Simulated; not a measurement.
Take SiS$_{2}$ (space group Ibam, No. 72; a = 6.3657 Å, b = 11.1269 Å, c = 5.5927 Å; made of chains) as the base. Axes: x, y, z lie along a, b, c of the conventional cell.

Computed with plane-wave PAW DFT at the PBE level (unnamed code 420 eV), no spin-orbit coupling.

Base values:

The smallest direct gap is 3.42 eV.

Now apply this change: uniaxial strain ε_yy = +2.01 %, all other strain components held at zero, atoms relaxed at fixed cell.

**Question.** How does this affect the stress, smallest direct gap, energy relative to the base and largest internal atomic displacement?

**Answer.** The stress (xx, yy, zz, yz, xz, xy; compression positive) is (-0.01, -0.02, -0.02, 0.00, 0.00, 0.00) GPa; the smallest direct gap grows by 0.022 eV (3.42 eV → 3.45 eV); the energy hardly moves; the largest internal atomic displacement comes out as 0.022 Å.

Whether these cells are dynamically stable was not tested. No dispersion term is included, though the crystal is made of layers, chains or molecules, so its spacings can come out too wide.
